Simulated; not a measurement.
CO on the 1x1 (100) surface of rock-salt TiC (cut with top plane C + Ti), one in a 2x2 cell, energies for each (37.6 Å²). Energies are against CO(g), without zero-point or thermal terms; each row is named by its start.

Host crystal: rock-salt TiC, a metal or without a clear band gap (PBE).

Calculation: PBE (plane waves to 420 eV, PAW).

Set-up: 34 atoms, 6.6 Å thick at the start under the adsorbate (thin: gaps and levels are the slab's own); mesh 5x5x1; 0.1 eV smearing; dipole correction on; 16 atoms held, the rest relaxed; each run with such symmetry as its start has; no spin, no spin-orbit, no U, no dispersion correction.

A negative adsorption energy means that the adsorbate is more stable on the surface than in its reference. Starts that drift may end in the same place. Heights count from the host atoms within 0.3 Å of the top one.

```json
[
 {"starting site": "top C", "E_ads (eV)": "-1.36", "height (Å)": "1.49", "nearest host atom (Å)": "C 1.32", "bonded to": "C", "Δ work function (eV)": "0.34", "lateral drift (Å)": "0.0"},
 {"starting site": "top Ti", "E_ads (eV)": "-0.59", "height (Å)": "2.20", "nearest host atom (Å)": "Ti 2.21", "bonded to": "Ti", "Δ work function (eV)": "0.17", "lateral drift (Å)": "0.0"},
 {"starting site": "hollow C-C-Ti-Ti", "E_ads (eV)": "-0.01", "height (Å)": "4.25", "nearest host atom (Å)": "C 4.46", "bonded to": "none within bonding distance", "Δ work function (eV)": "-0.19", "lateral drift (Å)": "0.0"},
 {"starting site": "bridge C-Ti (span 2.2 Å)", "E_ads (eV)": "-0.59", "height (Å)": "2.20", "nearest host atom (Å)": "Ti 2.21", "bonded to": "Ti", "Δ work function (eV)": "0.17", "lateral drift (Å)": "1.1"}
]
```
